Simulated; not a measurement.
**Response to strain in SnSe2**

Take SnSe2 in the CdI2 type structure (space group P-3m1, No. 164; a = 3.840 Å, c = 6.007 Å; layered, stacked along the Cartesian z axis) as the base. Axes: x lies along a and z along c of the hexagonal cell.

Strains are applied to the cell and any free atomic positions relax.

Calculations: unnamed code, PBE-D3(BJ), PAW, cutoff 420 eV, spin-orbit coupling left out.

```tsv
case	volume per atom	smallest direct gap	band gap	gap character
base	25.57 Å³	0.82 eV	0.36 eV	–
uniaxial strain ε_xx = −2.50 %	24.93 Å³	1.04 eV	0.34 eV	indirect, k = (0.100, 0.100, 0) in the run's primitive reciprocal basis → k = (0.400, 0, -1/3) in the run's primitive reciprocal basis
uniaxial strain ε_xx = −2.00 %	25.06 Å³	0.99 eV	0.35 eV	indirect, k = (0.100, 0.100, 0) in the run's primitive reciprocal basis → k = (0.400, 0, -1/3) in the run's primitive reciprocal basis
uniaxial strain ε_xx = −1.00 %	25.31 Å³	0.91 eV	0.36 eV	indirect, Γ–C (21 % along) → k = (0.400, 0, -1/3) in the run's primitive reciprocal basis
uniaxial strain ε_xx = −0.50 %	25.44 Å³	0.86 eV	0.36 eV	indirect, Γ–C (21 % along) → k = (0.400, 0, -1/3) in the run's primitive reciprocal basis
uniaxial strain ε_xx = +0.50 %	25.70 Å³	0.78 eV	0.34 eV	indirect, Γ–C (21 % along) → k = (0, 0.400, 1/3) in the run's primitive reciprocal basis
uniaxial strain ε_xx = +1.00 %	25.83 Å³	0.73 eV	0.31 eV	indirect, Γ–C (21 % along) → k = (0, 0.400, 1/3) in the run's primitive reciprocal basis
uniaxial strain ε_xx = +1.50 %	25.95 Å³	0.69 eV	0.29 eV	indirect, Γ–C (21 % along) → k = (0, 0.400, 1/3) in the run's primitive reciprocal basis
uniaxial strain ε_xx = +2.50 %	26.21 Å³	0.61 eV	0.24 eV	indirect, Γ–C (21 % along) → k = (0, 0.400, 1/3) in the run's primitive reciprocal basis
uniaxial strain ε_xx = +3.00 %	26.34 Å³	___	___	indirect, Γ–C (21 % along) → k = (0, 0.400, 1/3) in the run's primitive reciprocal basis
```

Q: Complete the table.

A: 
- uniaxial strain ε_xx = +3.00 %, smallest direct gap: 0.57 eV
- uniaxial strain ε_xx = +3.00 %, band gap: 0.22 eV

Whether these cells are dynamically stable was not tested. A zero or small gap of SnSe2 under uniaxial strain ε_xx = +1.50 %, SnSe2 under uniaxial strain ε_xx = +2.50 % and SnSe2 under uniaxial strain ε_xx = +3.00 % can be the functional's error rather than a property of the material. Labels are those of the standard path for the cell's own space group.
